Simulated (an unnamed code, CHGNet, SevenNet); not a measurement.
TaS2 (P6₃/mmc, No. 194; undistorted form, which takes a superstructure on cooling), volume per atom

Reference value: 19.18 Å³/atom (measured, temperature not stated, copied from a table, unchecked, no zero-point or thermal correction; as tabulated in doi:10.1107/S0108270190000014).

| level (code) | value (Å³/atom) | difference (%) |
|---|---|---|
| CHGNet 0.3.0 | 21.99 | +14.7 |
| SevenNet-0 | 21.69 | +13.1 |
| SevenNet-l3i5 | 21.54 | +12.3 |
| LDA (unnamed code) | 17.83 | -7.0 |
| PBE (unnamed code) | 22.43 | +16.9 |
| PBEsol (unnamed code) | 18.93 | -1.3 |
| PBE-D3(BJ) (unnamed code) | 18.45 | -3.8 |
| PBE-D4 (unnamed code) | 18.96 | -1.1 |

The reference's temperature isn't stated, so close values are not ranked against it. Off by more than 7.5 %, or 10.5 % on the side where a correction would as a rule narrow the miss (bounds picked here): PBE (+16.9 %), CHGNet 0.3.0 (+14.7 %), SevenNet-0 (+13.1 %), SevenNet-l3i5 (+12.3 %).

The reference isn't brought to a static lattice, while the calculations are for one, so the differences are not the levels' errors alone. A static lattice is as a rule a little smaller than the measured one.  Density-functional levels without +SOC have no spin–orbit coupling. PBE lacks long-range dispersion, and the three machine-learned potentials are trained on PBE data without it: all four keep the layered structure but put the layers too far apart, which makes up most of their excess volume. K meshes differ between the levels. The unnamed code's density-functional and Hartree–Fock values are scalar-relativistic unless marked +SOC, with PAW data made under PBE.

Machine-learned potentials (CHGNet 0.3.0, SevenNet-0, SevenNet-l3i5) are trained on DFT data: a solid inside that data is no test of them.

Differences are worked out from the printed values.

The unnamed code is a quantum-chemistry and plane-wave program.
